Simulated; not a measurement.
Defect: O vacancy in TiO2 (Pbca), charge state +2. These are PBE, PAW (plane waves to 420 eV) values and carry that method's errors.

Settings: 96 host sites, the relaxed PBE lattice, the Γ point alone, smearing 0.01 eV, spin-restricted, no image-charge correction. No zero-point or tunnelling terms. The charge state is imposed; whether it is stable for some Fermi level was not computed. Forms of the defect that were not tried may lie lower.

Barriers: single points on a 2×2×2 k-point mesh shifted by half a step at the bands' geometries.

The step: one O atom jumps into the vacancy from a nearby O site. Atoms about the jump, Cartesian Å from the middle of the jump, before and after:

| atom | x0 | y0 | z0 | x1 | y1 | z1 |
|---|---|---|---|---|---|---|
| O1 | 0.58 | -0.07 | 0.49 | -0.58 | 0.07 | -0.49 |
| Ti2 | 0.84 | 1.39 | -0.59 | 0.63 | 1.43 | -0.77 |
| Ti3 | -0.63 | -1.43 | 0.77 | -0.84 | -1.39 | 0.59 |
| O4 | -1.66 | -0.13 | 1.93 | -1.65 | -0.14 | 1.96 |
| O5 | 1.65 | 0.14 | -1.96 | 1.66 | 0.13 | -1.93 |
| O6 | -0.15 | 2.56 | 0.59 | -0.15 | 2.53 | 0.61 |
| O7 | 0.15 | -2.53 | -0.61 | 0.15 | -2.56 | -0.59 |
| O8 | 0.25 | -2.15 | 2.19 | 0.25 | -2.00 | 2.07 |
| O9 | -0.25 | 2.00 | -2.07 | -0.25 | 2.15 | -2.19 |

**Question.** Where do these atoms stand at the saddle point, and how high is it?

**Answer.** 
```json
[
 {"atom": "O1", "x": "0.00", "y": "0.00", "z": "0.01"},
 {"atom": "Ti2", "x": "0.73", "y": "1.47", "z": "-0.70"},
 {"atom": "Ti3", "x": "-0.74", "y": "-1.48", "z": "0.71"},
 {"atom": "O4", "x": "-1.68", "y": "-0.16", "z": "1.99"},
 {"atom": "O5", "x": "1.67", "y": "0.16", "z": "-1.98"},
 {"atom": "O6", "x": "-0.14", "y": "2.60", "z": "0.59"},
 {"atom": "O7", "x": "0.13", "y": "-2.60", "z": "-0.58"},
 {"atom": "O8", "x": "0.26", "y": "-2.08", "z": "2.15"},
 {"atom": "O9", "x": "-0.27", "y": "2.08", "z": "-2.15"}
]
```
It lies 0.084 eV above the start and 0.084 eV above the end. The saddle point's order was not checked, and it lies on a symmetry element of the cell, where a band can be held.
